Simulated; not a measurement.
## A computed series for CdI2: thickness series

Take CdI₂ in the CdI2 type structure (space group P-3m1, No. 164; a = 4.153 Å, c = 6.554 Å; layered, stacked along the Cartesian z axis) as the base.

Free-standing slabs (3 atom(s) a layer) normal to the stacking axis with 15 Å of vacuum; in-plane cell relaxed.

The values are results of PBEsol-D3(BJ)/PAW, without spin-orbit coupling, earlier PAW set, not measurements.

| variant | band gap | gap character | thickness between the outermost nuclei | in-plane lattice parameter a | smallest direct gap |
|---|---|---|---|---|---|
| base | 2.17 eV | – | – | 4.153 Å | 2.56 eV |
| 2 layers | 2.27 eV | indirect, Γ → M | 10.01 Å | 4.152 Å | 2.48 eV |
| 3 layers | [?] | indirect, k = (0, 0.111, 0) in the run's primitive reciprocal basis → M | 16.58 Å | 4.153 Å | [?] |
| 4 layers | [?] | indirect, k = (0, 0.111, 0) in the run's primitive reciprocal basis → k = (0, 0.444, 0) in the run's primitive reciprocal basis | 23.13 Å | 4.152 Å | 2.40 eV |

Q: Complete the table.

A: 
- 3 layers, band gap: 2.26 eV
- 3 layers, smallest direct gap: 2.44 eV
- 4 layers, band gap: 2.24 eV

Spin-orbit coupling, missing from the scalar runs, can matter with I. Stability against distortions was not tested.
